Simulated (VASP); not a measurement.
CsI: energy against strain

CsI (CsCl type, Pm-3m, 50.884 Å³/atom and stress up to 0.01 GPa in the relaxed cell, cube axes along x, y and z) under an equal strain ε along x and y, with z held. PBE in VASP (plane waves, PAW), 480 eV, 8×8×8 Γ-centred mesh, Gaussian smearing 0.05 eV; ions are relaxed, or left where forces stay under 0.02 eV/Å, within the symmetry of each cell. Against the start cell, which lies near the measured one, the relaxed cell differs by 6.6 % in volume; the values below rest on it.

Here s stands for strain and y for E less E0.

| strain (%) | E less E0 (meV/atom) |
|---|---|
| -1.50 | 2.06 |
| -1.00 | 0.95 |
| -0.50 | 0.26 |
| 0.00 | 0.00 |
| 0.50 | 0.15 |
| 1.00 | 0.68 |
| 1.50 | 1.59 |
| 3.00 | ? |

Using a parabola, estimate the missing y at s = 3.00 from the other rows, showing the fit.

Least squares gives y = 0.002 - 0.1471·s + 0.8105·s². Residuals (row less fit): 0.014, -0.010, -0.018, -0.002, 0.019, 0.015, -0.015; standard error 0.019 (degrees of freedom: 4). Twice the quadratic coefficient over the volume, 2 × 0.8105 meV × 10⁴ × 0.1602 / 50.884 Å³, is the elastic constants 2(C11 + C12) = 51.0 ± 0.5 GPa (± standard error of the fit, which holds the terms cut off). At the withheld row, y = 0.002 - 0.1471 × 3.0 + 0.8105 × 3.0² = 6.855 meV/atom. The calculation gives 6.42 meV/atom, 0.435 meV/atom below the prediction (6.8 % of the range of y in the table). The row lies outside the fitted rows, so this is an extrapolation. From the scatter of the fitted rows alone, a prediction at this place has a standard error of 0.072 meV/atom, so the miss is 6.0 times that.

A polynomial of degree 3 through the 12 other runs of the series gives 6.41 there, so most of the miss is curvature that the fit leaves out. Spin-orbit coupling is left out, which can shift these values for the heavy elements here. Rows are the converged runs of the series near zero and its far end, less any whose ions stayed unrelaxed beside relaxed ones; series whose fitted rows scatter by over a few per cent of the range, as at a crossing or softening among them, aren't shown in this form. Most that stay on the fit to the last digits aren't either.
